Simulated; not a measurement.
Rock-salt CdSe (the known high-pressure phase, here relaxed at zero pressure): properties by level of theory

```
level (code)           lattice constant a (Å)  enthalpy of formation (eV/atom)
---------------------  ----------------------  -------------------------------
LDA                            5.564                           -0.466
PBE-D4                         5.658                           -0.505
rVV10                          5.772                           -0.483
r²SCAN-D4                      5.661                           -0.672
r²SCAN+rVV10                   5.656                           -0.668
```

Caveats: the relaxation could not lower the start's symmetry, so the cell can be a saddle point above a distorted one (all levels). The program's density-functional and Hartree–Fock values are scalar-relativistic unless marked +SOC, with PAW data made under PBE.

The computed numbers hold no vibrational or temperature effects.

Formation enthalpies are taken against hcp Cd and trigonal Se at the same level.

The program is a quantum-chemistry and plane-wave code.
